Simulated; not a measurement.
## A computed series for GaCuSe2: response to strain

Take GaCuSe₂ in the chalcopyrite structure (space group I-42d, No. 122) as the base.

GaCuSe₂ is modelled in the tetragonal space group I-42d (No. 122), the chalcopyrite structure, Pearson symbol tI16. Conventional cell: a = 5.508 Å, b = 5.508 Å, c = 10.962 Å, α = 90.00°, β = 90.00°, γ = 90.00°. Ga on 4b is coordinated by 4 Se at 2.411 Å (tetrahedral). Cu on 4a is surrounded by 4 Se at 2.353 Å (tetrahedral). Se on 8d is coordinated by 2 Cu at 2.353 Å and 2 Ga at 2.411 Å (tetrahedral). (Neighbours: up to the widest gap in distance over summed covalent radii, below 1.35, at either atom; cation-cation and far metal-metal contacts left out.)
(The calculation used a cell of 8 atoms; values per cell refer to that cell.)

Strains are applied to the cell and any free atomic positions relax.

Computed with LDA, PAW, 420 eV (no spin-orbit coupling).

```csv
isotropic strain (%),band gap (eV)
-3,0.60
-2.25,?
-1.5,0.38
-0.75,0.27
0,0.17
```

Q: Fit E_g = E₀ + Dε (ε in %) to the rows shown and predict the withheld row.

A: Least squares on the printed values gives E₀ = 0.17 eV, D = -144 meV per % of strain (largest residual 0.00 eV); this predicts 0.49 eV, and the run gives 0.49 eV, in agreement.

No phonon test of stability was made. The final runs are not spin-polarised. A zero or small gap of GaCuSe2 can be the functional's error rather than a property of the material.
